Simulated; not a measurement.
## BaTiO3, response to strain

Base system: BaTiO3 (space group P4mm, No. 99; a = 3.9555 Å, c = 4.0461 Å). Axes: x, y, z lie along a, b, c of the conventional cell.

Strains are applied to the cell and any free atomic positions relax.

Calculations: PBEsol (PAW; 420 eV plane waves; no SOC), earlier PAW set.

Candidates:
(a) uniaxial strain ε_yy = −2.96 %
(b) isotropic strain −2.34 %
(c) strain tensor (xx, yy, zz, yz, xz, xy) = (+0.23, −0.63, +1.02, +1.33, +0.32, −1.00) %

Base values:

| Item | Result |
|---|---|
| Smallest direct gap | 2.22 eV |

Q: Order them by smallest direct gap, lowest first.

A: (b) isotropic strain −2.34 % (2.07 eV), (a) uniaxial strain ε_yy = −2.96 % (2.25 eV), (c) strain tensor (xx, yy, zz, yz, xz, xy) = (+0.23, −0.63, +1.02, +1.33, +0.32, −1.00) % (2.43 eV)

No phonon test of stability was made. All final runs are without spin polarisation.
